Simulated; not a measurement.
The starting structures come from a database of crystals and need not be the phases stable at ambient conditions.

By PBEsol, the system below comes out a metal.

The ballistic (Sharvin) conductance counts the channels at the Fermi level: G/A = (e²/h) × channels of both spins per area.

Given:

```xyz
2
Lattice="2.9861 0.0000 0.0000 0.0000 2.9861 0.0000 0.0000 0.0000 2.9861" Properties=species:S:1:pos:R:3 pbc="T T T"
Ti     0.0000     0.0000     0.0000
Co     1.4931     1.4931     1.4931
```

The cell is taken as given; by PBEsol it stands under a pressure of -7.7 GPa.

Signs of the converged moments (0: under 0.4 μB), in the order of the atoms: 0 +.

The current flows along the normal of the first two printed cell vectors, the (001) plane of the conventional cell. No spin-orbit coupling; the value is a mean over 0.1 eV about the Fermi level. The run is spin-polarised; the ferromagnetic order is imposed and was not compared with others, the non-magnetic state included. Real stoichiometric CoTi is a paramagnet without ordered moments, so the spin polarisation belongs to this calculated state.

Task: State the ballistic conductance per area according to PBEsol.

Result: 0.93 × 10¹⁵ S/m² for both spins, 0.68 from spin up and 0.25 from spin down (polarisation 47 %).
